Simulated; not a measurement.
Fe3Ge (Fm-3m, No. 225; start mp-20711), treated with LDA (plane waves, PAW).

Settings: plane-wave cutoff 500 eV, 12×12×12 k mesh, Fermi–Dirac smearing 0.05 eV, spin-polarised start, scalar-relativistic PAW data made under PBE.

Cell (relaxed at this level):

```cif
data_Fe3Ge
_chemical_formula_sum 'Fe3 Ge1'
_space_group_name_H-M_alt 'P 1'
_space_group_IT_number 1
_cell_length_a 3.93665
_cell_length_b 3.93665
_cell_length_c 3.93665
_cell_angle_alpha 60.000
_cell_angle_beta 60.000
_cell_angle_gamma 60.000
loop_
_space_group_symop_operation_xyz
  'x, y, z'
loop_
_atom_site_label
_atom_site_type_symbol
_atom_site_fract_x
_atom_site_fract_y
_atom_site_fract_z
_atom_site_occupancy
Fe1 Fe 0.50000 0.50000 0.50000 1
Fe2 Fe 0.25000 0.25000 0.25000 1
Fe3 Fe 0.75000 0.75000 0.75000 1
Ge1 Ge 0.00000 0.00000 0.00000 1
```

Task: Give the computed magnetic moment (largest site, within a sphere).

Result: 
- magnetic moment (largest site, within a sphere) = 2.43 μB

The run finds no gap.

Note: the magnetic order was assumed, not searched for or taken from measurement; the relaxation could not lower the start's symmetry, so the cell can be a saddle point above a distorted one.

Moments are spin moments.

A start named mp-… is a Materials Project structure, which can be a computed phase never made.

The program is a quantum-chemistry and plane-wave code.
